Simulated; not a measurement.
## A computed series for Cr: element substitutions

Consider Cr in the bcc (W type) structure (space group Im-3m, No. 229; a = 2.831 Å; non-magnetic).

Each row replaces one element on all its sites; cell and atoms are relaxed.

Method: r2SCAN, PAW, 500 eV (scalar-relativistic without spin-orbit coupling), earlier PAW set.

```json
[
 {"variant": "base", "shortest interatomic distance": "2.452 Å", "density": "7.61 g/cm³"},
 {"variant": "Cr → Sn", "shortest interatomic distance": "3.267 Å", "density": "___"},
 {"variant": "Cr → Sc", "shortest interatomic distance": "3.196 Å", "density": "2.97 g/cm³"},
 {"variant": "Cr → Ag", "shortest interatomic distance": "2.830 Å", "density": "10.26 g/cm³"},
 {"variant": "Cr → Ti", "shortest interatomic distance": "___", "density": "4.62 g/cm³"}
]
```

Q: Some entries are withheld; work each out from the other entry in its row, the bcc geometry and the atomic mass.

A: 
- Cr → Sn, density: 7.34 g/cm³
- Cr → Ti, shortest interatomic distance: 2.817 Å

Whether these cells are dynamically stable was not tested. Real Sc is hcp at room temperature and ambient pressure, and takes this bcc form only at high temperature, below its melting point. For Sn and Ag in this form, whether it has been made was not checked. Starting moments died away, wholly or in part, for the base; another magnetic solution may exist. The final runs are not spin-polarised. Sc has a high density of states at the Fermi level and may be magnetic at this level. Real Cr is antiferromagnetic at low temperature and ambient pressure, an order that this cell doesn't hold. This is not the structure that Sn has at room temperature and ambient pressure. This is not the structure that Ag has at room temperature and ambient pressure. This is not the structure that Ti has at room temperature and ambient pressure.
